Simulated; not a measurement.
A run: LiCl with a change (tensor shear ε_xy = +0.86 %); DFT with PBE, PAW potentials and a 420 eV plane-wave cutoff, without spin-orbit coupling.

Input:

Input:
```yaml
crystal:
  lattice:
    - [0.0221466014, 2.575186215, 2.575186215]
    - [2.575186215, 0.0221466014, 2.575186215]
    - [2.5973328164, 2.5973328164, 0]
  atoms:
    - { symbol: Li, position: [0, 0, 0] }
    - { symbol: Cl, position: [0.5, 0.5, 0.5] }
basis: { ecutwfc: 420, ecutrho_ratio: 4, xc_grid: 2, fft_grid_basis: typed }
kpoints: { mp_grid: { grid: [11, 11, 11] } }
hamiltonian:
  xc: pbe
  dispersion: none
  pseudopotentials: { kind: paw }
scf: { occupations: { method: fermi_dirac, width: 0.05 }, convergence: { dr2_threshold: 0.0000000002 } }
relax: { f_tol: 0.005, max_steps: 50 }
output: { forces: true, stress: true }
checkpoint: { write: state.ck, write_every: 1000 }
```

Output (explanatory and most iteration lines left out):

```
Relaxation: its limit of steps is 50 (relax.max_steps)
Pseudopotential: Li, paw, valence charge 3
Pseudopotential: Cl, paw, valence charge 7
Crystal: 2 atoms, lattice volume = 34.153 Å³
Basis set: ecut = 420 eV, 653 PW (Γ), exchange–correlation on 50×50×50 points (8 copies of the dense FFT grid, shifted against one another)
Bands: 9, of which v1, the nominal top of the filled ones, is band 5 counted from 1 (4 counted from 0)
Symmetry: 8 space group operations
Space group: Immm (ITA 71), of the structure as read, at distance tolerance 3.2e-5 Å
k-points: 216 of 1331
Functional: x = pbe(κ = 0.804, μ = 0.2195149727645171), c = pbe(β = 0.06672455060314922)
SCF iter   1: F=—  HF=-1287.833221 eV  |F-HF|=—  |Δ(HF+E_count)|=         —  Δρ=2.36e-4  dr2=1.76e-5  ethr=1.77e-3  ⟨swp⟩=6.5  Hψ=14106  notcnv=0
SCF iter   2: F=—  HF=-1287.833134 eV  |F-HF|=—  |Δ(HF+E_count)|=   8.70e-5  Δρ=2.35e-4  dr2=2.85e-5  ethr=1.76e-7  ⟨swp⟩=2.6  Hψ=4981  notcnv=0
SCF 1 converged in 8 iterations: F = -1287.833113 eV  dr2 = 7.17e-11
relax step   1: F+E_penalty+E_count = -1287.83311345 eV  Δ(F+E_penalty+E_count) = +0.000e0 eV  max|allowed force component| = 3.747e-30 eV/Å  Δτ_max = 0.0000 Å  (8 SCF iters, accepted)
SCF converged after 8 iterations
Free energy (F): -1287.833113 eV
Internal energy: -1287.833113 eV  (E = F + TS)
E sigma→0 (E₀):  -1287.833113 eV
Fermi energy:    4.835055 eV
--- Forces (eV/Å), atoms counted from 1 ---
  atom   1  Li     0.00000000     0.00000000    -0.00000000
  atom   2  Cl     0.00000000     0.00000000     0.00000000
--- Stress (GPa, compression-positive) ---
        0.009794      -0.429105      -0.000000
       -0.429105       0.009794      -0.000000
       -0.000000      -0.000000      -0.004363
  P = ⅓ Tr σ = 0.0051 GPa (0.051 kbar)
--- Relaxed structure (1 steps of the walk, 1 accepted, 0 SCFs on fresh bases) ---
  atoms:
    - { symbol: Li, position: [0.0, 0.0, 0.0] }
    - { symbol: Cl, position: [0.5000000000000001, 0.5000000000000001, 0.5000000000000001] }
```

The cells carry an imposed strain or load. Stability against distortions was not tested. The cell was made from LiCl in the rock salt structure (space group Fm-3m, No. 225) by this change: tensor shear ε_xy = +0.86 %.
